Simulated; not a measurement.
Start from Cd in the hcp (Mg type) structure (space group P6_3/mmc, No. 194; relaxed with 0.1 eV smearing).

```xyz
2
Lattice="3.0294 0.0000 0.0000 -1.5147 2.6236 0.0000 0.0000 0.0000 5.7589" Properties=species:S:1:pos:R:3 pbc="T T T"
Cd     1.5147     0.8745     4.3192
Cd     0.0000     1.7490     1.4397
```

Cartesian axes are those of the cell as printed.

Level of theory: PBE, PAW, cutoff 420 eV, spin-orbit coupling left out.

Modification: an isotropic linear strain of −2.00 %, atoms relaxed at fixed cell.

Question: Predict the stress tensor and what it implies for the stiffness.

Answer: Stress of the strained cell less that of the base (GPa, compression positive):
```
    3.7     0.0     0.0
    0.0     3.7     0.0
    0.0     0.0     2.3
```

Then B = −ΔP/(ΔV/V₀) with ΔV/V₀ = -0.0588 gives secant stiffness values (nonlinear terms included at this strain): B (at held cell shape, above the free-shape value) ≈ 55 GPa.

As a check, the harmonic strain energy −½ V₀ Δσ:ε is 14 meV/atom; the computed energy rise is 13 meV/atom.

No phonon test of stability was made.
